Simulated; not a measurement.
Consider O vacancy in cubic BaZrO3, neutral cell. The step: one O atom jumps into the vacancy from a nearby O site; the atom moves 3.08 Å along (0.51, 0.52, 0.00) of the unit cell; the moving atom starts with neighbours Ba at 2.71; Zr at 2.10, Zr at 2.15 Å and ends with Zr at 2.08, Zr at 2.19 Å. DFT values are from the program (plane-wave PAW, 420 eV unless said) in a cell of 60 host sites, spin-restricted, static, with no finite-size correction. The charge state is imposed; whether it is stable for some Fermi level was not computed. Forms of the defect that were not tried may lie lower. For the PBE band: the check of the saddle point's order was inconclusive.

```csv
Level,Forward barrier (eV),Cost of the band or of the saddle's single point
"CHGNet universal potential (has no charge state), its own band",0.84,-
"PBE, the Γ point alone, band relaxed",1.47,very roughly 50 core-minutes
"PBE, a 2×2×2 k-point mesh shifted by half a step, same geometries",1.61,roughly 3.0 core-minutes
"r2SCAN at 500 eV, the Γ point alone, same geometries",___,very roughly 70 core-seconds
```

**Question.** Fill in the missing entries.

**Answer.** 
- r2SCAN at 500 eV, the Γ point alone, same geometries, Forward barrier (eV): 1.77

At the Γ point alone and the same geometries, HSE06 less PBE is +0.33 eV for this barrier.

The program is a first-principles code.
